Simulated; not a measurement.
## Worked example: self-consistent single point of a (001) slab of PbTe (cut from a parent of space group no. 225; 8 atoms in the cell) in the unnamed code

Method of the run: PBE (plane waves, PAW; the unnamed code).

This input was run:

Unnamed-code input:
```yaml
# PbTe
crystal:
  lattice:
    - [4.554206, 0.000000, 0.000000]
    - [-4.554206, 4.554206, 0.000000]
    - [0.000000, 0.000000, 23.660918]
  atoms:
    - { symbol: Pb, position: [0.000000, 0.000000, 0.431949] }
    - { symbol: Pb, position: [0.000000, 0.500000, 0.295847] }
    - { symbol: Pb, position: [0.000000, 0.000000, 0.704153] }
    - { symbol: Pb, position: [0.000000, 0.500000, 0.568051] }
    - { symbol: Te, position: [0.000000, 0.500000, 0.431949] }
    - { symbol: Te, position: [0.000000, 0.000000, 0.295847] }
    - { symbol: Te, position: [0.000000, 0.500000, 0.704153] }
    - { symbol: Te, position: [0.000000, 0.000000, 0.568051] }
basis:
  ecutwfc: 30.9 Ry
kpoints:
  mp_grid: { grid: [4, 4, 1] }
hamiltonian:
  xc: pbe
  pseudopotentials: { kind: paw }
scf:
  occupations: { method: fermi_dirac, width: 0.0037 Ry }
output:
  forces: true
  eigenvalues: true
  stress: true
```

Output, abridged:

```
WARN dft: RAYON_NUM_THREADS=1 ignored (pool sized by the plan → 1); use --threads N
Pseudopotentials: kind: paw
Pseudopotential: Pb, paw, valence charge 14
Pseudopotential: Te, paw, valence charge 16
Crystal: 8 atoms, lattice volume = 490.746 Å³
Basis set: ecut = 420.4159175005146 eV, 9567 PW (Γ), exchange–correlation on 64×90×320 points (8 copies of the dense FFT grid, shifted against one another)
Bands: 72, of which v1, the nominal top of the filled ones, is band 60 counted from 1 (59 counted from 0)
Symmetry: 16 space group operations
Space group: P4/nmm (ITA 129), of the structure as read, at distance tolerance 7.9e-5 Å
k-points: 6 of 16
Initial density: superposition of atomic densities (neutral atoms: chi_scale 0, normalization atom), corrected by the library's trained network
Initial wavefunctions: pseudopotential atomic-orbital guess
Eigensolver: davidson
Functional: x = pbe(κ = 0.804, μ = 0.2195149727645171), c = pbe(β = 0.06672455060314922)
SCF iter   1: F=—  HF=-75548.124511 eV  |F-HF|=—  |Δ(HF+E_count)|=         —  Δρ=8.24e-4  dr2=1.68e-2  ethr=1.77e-3  ⟨swp⟩=8.7  Hψ=1919  notcnv=0  defer=5
all-band conjugate gradients solve this SCF's bands
preconditioner: auto → Resta (q_TF=auto, 2.157 Å⁻¹)
SCF iter   2: F=—  HF=-75548.124053 eV  |F-HF|=—  |Δ(HF+E_count)|=   4.59e-4  Δρ=5.62e-4  dr2=2.10e-2  ethr=1.40e-5  ⟨swp⟩=2.5  Hψ=813  notcnv=0  defer=17
SCF iter   3: F=—  HF=-75548.122222 eV  |F-HF|=—  |Δ(HF+E_count)|=   1.83e-3  Δρ=3.14e-4  dr2=1.38e-3  ethr=1.40e-5  ⟨swp⟩=1.8  Hψ=454  notcnv=0  defer=17
SCF iter   4: F=—  HF=-75548.122461 eV  |F-HF|=—  |Δ(HF+E_count)|=   2.40e-4  Δρ=1.14e-4  dr2=1.25e-4  ethr=1.15e-6  ⟨swp⟩=2.3  Hψ=557  notcnv=0  defer=17
SCF iter   5: F=—  HF=-75548.122514 eV  |F-HF|=—  |Δ(HF+E_count)|=   5.30e-5  Δρ=4.31e-5  dr2=1.29e-5  ethr=1.04e-7  ⟨swp⟩=2.0  Hψ=513  notcnv=0  defer=17
SCF iter   6: F=—  HF=-75548.122600 eV  |F-HF|=—  |Δ(HF+E_count)|=   8.54e-5  Δρ=1.24e-5  dr2=1.68e-6  ethr=1.07e-8  ⟨swp⟩=2.0  Hψ=727  notcnv=0  defer=16
SCF iter   7: F=—  HF=-75548.122600 eV  |F-HF|=—  |Δ(HF+E_count)|=   3.17e-7  Δρ=4.09e-6  dr2=1.37e-7  ethr=1.40e-9  ⟨swp⟩=2.0  Hψ=768  notcnv=0  defer=16
SCF iter   8: F=-75548.122600 eV  HF=-75548.122600 eV  |F-HF|=6.84e-10  |Δ(HF+E_count)|=   1.48e-7  Δρ=1.22e-6  dr2=1.71e-8  ethr=8.33e-11  ⟨swp⟩=13.3  Hψ=2141  notcnv=0
SCF 1 converged in 8 iterations: F = -75548.122600 eV  dr2 = 1.71e-8
SCF converged after 8 iterations
Free energy (F): -75548.122600 eV
Harris-Foulkes:  -75548.122600 eV  (|F-HF|=6.84e-10)
Internal energy: -75548.122593 eV  (E = F + TS)
E sigma→0 (E₀):  -75548.122597 eV
Entropy (-TS):   -0.000007 eV (-0.001 meV/atom)
Fermi energy:    3.285730 eV
--- Per-component energies (eV) ---
  E_band       = -1967.126852
  E_kinetic    = 1871.450582
  E_local      = -63988.157423  (includes V_loc(G=0)·N_el)
  E_nonlocal   = 159.207211
  E_hartree    = 31893.209173
  E_xc         = -1380.676192
  E_vxc        = -946.243919  (∫ρ·V_xc dr)
  E_paw        = -60266.446030  (= ΣΔE_a)
  E_vpaw       = -2849.796487  (= ΣTr[D̂ρ^β])
  E_aug_tail   = -0.000538  (compensation charges beyond the density's cutoff)
  E_ewald      = 16163.290624
  E_smearing   = -0.000007  (= −TS)
  E_closure    = 0.000000  (closes the sum)
  Σ components = -75548.122600   (vs F -75548.122600, Δ=0.00e0)
--- Forces (eV/Å), atoms counted from 1 ---
  atom   1  Pb     0.00000000     0.00000000    -0.36292435
  atom   2  Pb     0.00000000    -0.00000000     0.30777801
  atom   3  Pb     0.00000000    -0.00000000    -0.30777801
  atom   4  Pb     0.00000000     0.00000000     0.36292435
  atom   5  Te     0.00000000     0.00000000    -0.34559269
  atom   6  Te     0.00000000     0.00000000    -0.03685337
  atom   7  Te     0.00000000     0.00000000     0.03685337
  atom   8  Te     0.00000000     0.00000000     0.34559269
  max |Σ_I F_I| component: 5.17e-26 eV/Å
--- Stress (GPa, compression-positive) ---
        1.163253       0.000000       0.000000
        0.000000       1.163253       0.000000
        0.000000       0.000000      -0.109764
  P = ⅓ Tr σ = 0.7389 GPa (7.389 kbar)
  The stress holds the Pulay correction. Without it, at fixed plane waves, as pw.x and ABINIT print it: P = 0.7266 GPa
--- Band table (eV; the first three rows and the last of 6) ---
  k-point 0: bands = ["-33.4432", "-33.4431", "-33.4333", "-33.4333", "-33.4328", "-33.4328", "-33.4259", "-33.4257", "-33.4203", "-33.4202", "-33.1150", "-33.1149", "-33.1090", "-33.1090", "-33.0833", "-33.0833", "-33.0833", "-33.0833", "-33.0796", [...]
  k-point 1: bands = ["-33.4431", "-33.4430", "-33.4333", "-33.4332", "-33.4329", "-33.4329", "-33.4259", "-33.4258", "-33.4200", "-33.4200", "-33.1149", "-33.1149", "-33.1087", "-33.1087", "-33.0834", "-33.0834", "-33.0833", "-33.0833", "-33.0795", [...]
  k-point 2: bands = ["-33.4429", "-33.4429", "-33.4332", "-33.4332", "-33.4330", "-33.4330", "-33.4258", "-33.4258", "-33.4197", "-33.4197", "-33.1149", "-33.1149", "-33.1085", "-33.1085", "-33.0834", "-33.0834", "-33.0833", "-33.0833", "-33.0793", [...]
  k-point 5: bands = ["-33.4428", "-33.4428", "-33.4335", "-33.4335", "-33.4329", "-33.4329", "-33.4262", "-33.4262", "-33.4192", "-33.4192", "-33.1153", "-33.1153", "-33.1080", "-33.1080", "-33.0834", "-33.0834", "-33.0834", "-33.0834", "-33.0792", [...]
```

The run converged in 8 iterations.

The starting cell has typed, rounded lattice constants, without a prior relaxation at this level. The slab is cut from that crystal, and its faces are unrelaxed. Its lattice was rescaled by up to half a per cent. Spin-orbit coupling is off. Spin polarisation is off, though cut faces can carry moments; a gap of a slab can lie between surface states. Another mesh or the band path of this cell gives a smaller gap, so this value is not converged in the mesh.
